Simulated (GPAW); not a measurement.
A short convergence ladder for K (Im-3m, 1 atom in the cell)

```
K
1.0
   -2.65320     2.65320     2.65320
    2.65320    -2.65320     2.65320
    2.65320     2.65320    -2.65320
K
1
Cartesian
  0.00000   0.00000   0.00000
```

Base method: PBE, GPAW PAW datasets PBE (gpaw-data 1.0.1) (plane waves; GPAW 25.7.0).

Base settings: mode = pw; ecut = 600 eV; xc = PBE; kpts = 3 3 3; mesh shift (steps) = 0 0 0; occupations.name = fermi-dirac; occupations.width = 0.1 eV; nbands = -5; symmetry.symmorphic = false; symmetry.tolerance = 0.0005.

**The relaxed cell against the cutoff**

In this ladder: convergence.density = 1e-05 e/electron; optimizer = LBFGS; fmax = 0.03 eV/Å.

The mesh stays at the base's, so the ladder's end is converged at best in this setting alone.

Only quantities that move along the ladder and can be compared are tabulated.

| ecut | relaxed volume (Å³/atom) | relaxation steps |
|---|---|---|
| 300 eV | 50.958 | 4 |
| 360 eV | 57.018 | 3 |
| 420 eV | 64.791 | 2 |
| 510 eV | 70.078 | 2 |
| 600 eV | 71.042 | 2 |
| 720 eV | 71.251 | 2 |
| 900 eV | 71.303 | 2 |
| 1200 eV | 71.375 | 2 |

Coarsest ecut that holds the relaxed volume within 0.143 Å³/atom: not settled: the last two steps still differ by 0.072 Å³/atom, over half the tolerance, so the ladder does not show it. Potassium is also so soft that relaxations stopped at this fmax can leave the volume uncertain by more than this tolerance, so the small differences between the last rows need not come from the cutoff.

At the lowest cutoff the cell relaxes to a volume 29 % smaller than at the highest. Such a shrinkage is the mark of Pulay stress: with too few plane waves the computed stress wrongly pulls the cell inwards, and a soft metal yields a lot.

On the base run: the starting cell has typed, rounded lattice constants, without a prior relaxation at this level. Its lattice was rescaled by up to half a per cent. Without a gap this mesh is coarse (it stands for a supercell whose shortest vector is 14 Å).
